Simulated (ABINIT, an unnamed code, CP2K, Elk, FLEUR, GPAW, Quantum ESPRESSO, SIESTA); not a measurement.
## One structure in several programs: a sheet of ZrSe2 (3 atoms in the cell)

Self-consistent single point.

```
CELL_PARAMETERS angstrom
      3.73673     0.00000     0.00000
     -1.86837     3.23611     0.00000
      0.00000     0.00000    17.09987
ATOMIC_POSITIONS crystal
  Zr 0.00000 0.00000 0.50000
  Se 0.33333 0.66667 0.59064
  Se 0.66667 0.33333 0.40936
```

All programs got the same cell, k-point mesh and kind of occupations (in the unnamed code's words: kpoints.mp_grid.grid = 7 7 1; scf.occupations.method = gaussian; scf.occupations.width = 0.136 eV); potentials, basis and cutoffs are each program's usual ones.

| code | model | largest force (eV/Å) | gap on the mesh (eV) | k-points | cutoff |
|---|---|---|---|---|---|
| Quantum ESPRESSO | PBE, SSSP 1.1.2 efficiency (PBE) pseudopotentials | 0.631 | 0.485 | 8 | 40 Ry |
| SIESTA | GGA PBE, numerical atomic orbitals DZP, PseudoDojo PBE standard norm-conserving potentials (rewritten from UPF to PSML) | 1.000 | 0.446 | 25 | grid 300 Ry |
| CP2K | PBE, GPW, DZVP-MOLOPT-SR-GTH basis, GTH-PBE potentials (GTH_POTENTIALS) | 0.677 | 0.508 | 25 | grid 500 Ry |
| unnamed code | PBE, PAW files | 0.628 | – | 8 | default |
| FLEUR | PBE, all-electron FLAPW (FLEUR, film geometry), scalar-relativistic valence | – | 0.517 | 8 | Kmax 3.6 1/bohr |
| GPAW | PBE, GPAW PAW datasets PBE (gpaw-data 1.0.1) | 0.602 | – | 8 | 550 eV |
| ABINIT | PBE, norm-conserving pseudopotentials (PseudoDojo nc-sr-05 PBE standard) | 0.630 | 0.485 | 8 | 43 Ha |
| Elk | PBE, all-electron FP-LAPW, Elk's shipped species files, default APW+lo basis | – | 0.479 | 8 | rgkmax 7 |

A dash marks a value that a program does not give, or that is left out as unsure.

No gap is tabulated for the unnamed code and GPAW: it is not read from that output, or partly filled or unconverged empty levels leave it unsure.

Gaps are read on the mesh. Another mesh or the band path gives a smaller gap, so these values are not converged in the mesh.

The spread over the programs that give each value: largest force within 0.398 eV/Å; gap on the mesh within 0.071 eV.

The starting cell was generated: these elements placed on a structure prototype, without a prior relaxation; it need not be a known phase or ordering of this composition. Its lattice was rescaled in the plane by a random factor within 2.5 % of one.

Why do the programs differ, and what cannot be compared?

Differences of this kind can come from the potentials, where these differ, and from what each basis and cutoff leave unconverged. The valence holds different numbers of electrons (Quantum ESPRESSO 24, SIESTA 44, CP2K 24, the unnamed code 44, FLEUR 44, GPAW 24, ABINIT 44). The zero of total energies and Fermi levels follows the potentials and each program's conventions, so they are not compared here. SIESTA and CP2K use small atom-centred bases, whose incompleteness enters pressures, forces and empty levels differently from a plane-wave cutoff. FLEUR and Elk treat all electrons, but the usual bases taken here (sphere radii, linearisation, local orbitals, empty states) were not tested for convergence, so the values are no reference for the others. The programs reduce the same mesh by symmetry to different extents, which changes the work and not the result.

Keys are those of the unnamed code.
